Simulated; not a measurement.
We look at the formation energy of MoS2 (R3m) from the elements. Reaction: 2 S (Fddd) + Mo (bcc) → MoS2 (R3m). A negative value means that the right-hand side lies lower. The value is per atom of the solid.

MoS2 (R3m), 3 atoms in the cell; this is a cell whose start was taken from, or built on, an entry of a structure database, and that this text hasn't matched to a measured one; spin state with PBE: run without spin, k-point mesh 12×12×12 on the run's own vectors.
```xyz
3
Lattice="-1.5766 2.7307 0.0000 -3.1532 0.0000 0.0000 -1.5766 0.9102 6.0018" Properties=species:S:1:pos:R:3 pbc="T T T"
Mo    -4.7298     2.7307     0.0044
S     -3.1532     1.8205     4.4422
S     -1.5766     0.9102     1.5669
```

S (Fddd), 32 atoms in the cell, k-point mesh 4×4×4 on the run's own vectors. Conventional cell: a = 10.325 Å, b = 12.697 Å, c = 24.379 Å, α = β = γ = 90.00°.

Mo (bcc, Im-3m), 1 atom in the cell; spin state with PBE: run without spin, k-point mesh 26×26×26 on the run's own vectors. Conventional cell: a = b = c = 3.1308 Å, α = β = γ = 90.00°.

Plane-wave PAW calculations with the program, its PAW set soft_1, cutoff 500 eV. The structures are at rest with PBE+D3(BJ); other levels are single points on them. Neutral cells; Fermi-Dirac smearing of at most 0.10 eV in the solids, energies taken to zero width. The lattices are those relaxed with PBE+D3(BJ), so at other levels the solids can be strained, which adds to the spread. Larger cells are relaxed from a start prepared with the learned potential CHGNet, on a coarser mesh till forces fall under 0.03 eV/Å, which some starts already meet. A dispersion term (D3(BJ), or D4 for r2SCAN) was computed beside these levels and is taken off wherever the name lacks it. Space groups of crystals are read within 0.01 Å. Static lattices, no vibrational contributions. No structure search was made; lower ones may exist. The d electrons get no Hubbard U.

Problem. Predict the value from r2SCAN+D4.

Solution. -0.99 eV/atom, for 2 S (Fddd) + Mo (bcc) → MoS2 (R3m).

Problem. List the value at the remaining levels and say how far they part.

Solution. 
```json
[
 {"Method": "r2SCAN", "value (eV/atom)": "-0.97", "less r2SCAN+D4": "0.02"}
]
```

The levels shown span 0.02 eV/atom, from r2SCAN+D4 (-0.99) to r2SCAN (-0.97).
